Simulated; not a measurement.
## Pulling apart fcc Al on a (110) plane

A periodic column of 9 atoms of fcc Al on a (110) plane, 12.9 Å high with a cross-section of 11.55 Å², is opened rigidly by δ between two planes (Al and Al) that lie 1.43 Å apart in the crystal; no atom relaxes. E is the energy per area over the closed crystal. It reaches 1.92 J/m² at δ = 3.5 Å and 1.949 J/m² at 7 Å, which is taken as W, the work of separation into unrelaxed faces. Rose's binding relation, made for metals, has E = W·[1 - (1 + t)·exp(-t)] with t = δ/λ, so each row gives a t, and t should be a line through zero in δ. At large t a small error in W moves t much: 1 % in W is about 0.05 at t = 3. The numbers are results of PBE (plane waves to 420 eV, PAW), not measurements. All rows share a 14×10×4 k mesh and Fermi-Dirac smearing of 0.1 eV (energies taken to zero smearing), without spin polarisation or spin-orbit coupling.

| δ (Å) | t | E (J/m²) |
|---|---|---|
| 0.30 | 0.47 | 0.159 |
| 0.45 | 0.70 | 0.306 |
| 0.60 | 0.93 | 0.467 |
| 0.80 | 1.23 | 0.682 |
| 1.00 | 1.54 | 0.886 |
| 1.70 | ? | ? |

**Question.** Using a straight line, estimate the missing t at δ = 1.70 from the other rows, showing the fit.

**Answer.** With u = δ - 0.63, the rows have u = -0.33000, -0.18000, -0.03000, 0.17000, 0.37000. Means: u 0, t 0.974. About the means, the sum of products is 0.46990 and the sum of squares of u is 0.30800; the slope is their ratio. Least squares gives t = 0.974 + 1.526·u. Residuals (row less fit): 0.000, 0.001, 0.002, -0.003, 0.001; standard error 0.002 (degrees of freedom: 3). The slope gives λ = 0.66 Å, and the line's value at δ = 0 is 0.01, where the relation has zero. The relation's largest opening stress is W/(e·λ) = 1.949/(2.718 × 0.66) × 10 = 11 GPa; the steepest step between computed openings has 11 GPa. At the withheld row, u = 1.07000, so t = 0.974 + 1.526 × 1.07000 = 2.607. The calculation gives 2.66, 0.053 above the prediction (2.4 % of the range of t in the table). The row lies outside the fitted rows, so this is an extrapolation.

 Openings of 0.15, 1.3, 2.2 and 2.8 Å were run too and aren't shown. Only series are tabulated where E rises all the way to W of 0.6 J/m² or more and the shown t lie near a line through zero, so the table doesn't show how often the relation holds.

In energy, the predicted t means E = 1.949 × [1 - (1 + 2.61)·exp(-2.61)] = 1.43 J/m², against 1.45 J/m² from the run.

Each row is one calculation, so residuals can be the form's limits or numerical noise.
